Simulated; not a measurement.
## Mg2Sn (space group Fm-3m, No. 225)

```
CELL_PARAMETERS angstrom
      0.00000     3.37289     3.37289
      3.37289     0.00000     3.37289
      3.37289     3.37289     0.00000
ATOMIC_POSITIONS crystal
  Mg 0.25000 0.25000 0.25000
  Mg 0.75000 0.75000 0.75000
  Sn 0.00000 0.00000 0.00000
```

Calculations: plane-wave PAW DFT at the PBEsol level (unnamed code 420 eV), no spin-orbit coupling. Γ-centred 12×12×12 mesh, Fermi–Dirac width 0.05 eV.

| Property | Value |
|---|---|
| Volume per atom | 25.58 Å³ |
| Density | 3.62 g/cm³ |
| Band gap | zero |
| Total energy | -3258.168 eV/atom (σ→0; compares only within this code and set-up) |

Stability against distortions was not tested.
